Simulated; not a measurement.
# Computed paths: interstitial H in BeTe (F-43m), charge state +1

Defect migration in BeTe (F-43m): interstitial H, charge state +1. The numbers are results of PBE, PAW (plane waves to 420 eV), not measurements.

64-site cell at the relaxed PBE lattice, the Γ point alone, smearing 0.01 eV, spin-restricted, no finite-size correction. No zero-point or tunnelling terms. Spin-orbit coupling is left out. The charge state is imposed; whether it is stable for some Fermi level was not computed. Sites that were not tried may lie lower. The order of the sites in energy changes with the mesh.

Barriers: single points on a 2×2×2 k-point mesh shifted by half a step at the bands' geometries.

| Route | Start site over the lowest site run (eV) | Hop (Å) | Forward barrier (eV) | Backward barrier (eV) | Neighbours at the start | Neighbours at the saddle | Saddle order | Forward, on the band's own sampling (eV) |
|---|---|---|---|---|---|---|---|---|
| several atoms move together, H the farthest | 0.00 | 1.89 | 0.15 | 0.15 | Be at 1.72; Te at 1.70 Å | Be at 1.52; 2 Te at 2.04 Å | inconclusive, on a symmetry element | 0.16 |

The hop in the table takes H from one Be–Te bond to another bond of the same Be atom. Repeated, it only circles that Be, so its barrier is not that of long-range diffusion, which also needs a hop to a bond of another Be. Paths come from climbing-image nudged elastic band runs.  A band can be held on a symmetry element, so unchecked saddle points there may be too high. A further band (several atoms move together, H the farthest, 1.97 Å) gave 0.006 eV forward on its own sampling, 0.50 eV above the lowest site run, but its starting end is hardly a minimum (the way forward has under 0.02 eV), so it is not taken as a result. A further band (several atoms move together, H the farthest, 2.29 Å) gave 0.006 eV forward on its own sampling, 0.50 eV above the lowest site run, but its starting end is hardly a minimum (the way forward has under 0.02 eV), so it is not taken as a result. A further band (several atoms move together, Be the farthest (a rearrangement that moves the defect's centre by under 1 Å), 1.07 Å) gave 0.33 eV forward on its own sampling, 0.75 eV above the lowest site run, but at one of its points the charge lies in the host's bands or the defect's levels are part-filled, so it is not taken as a result.
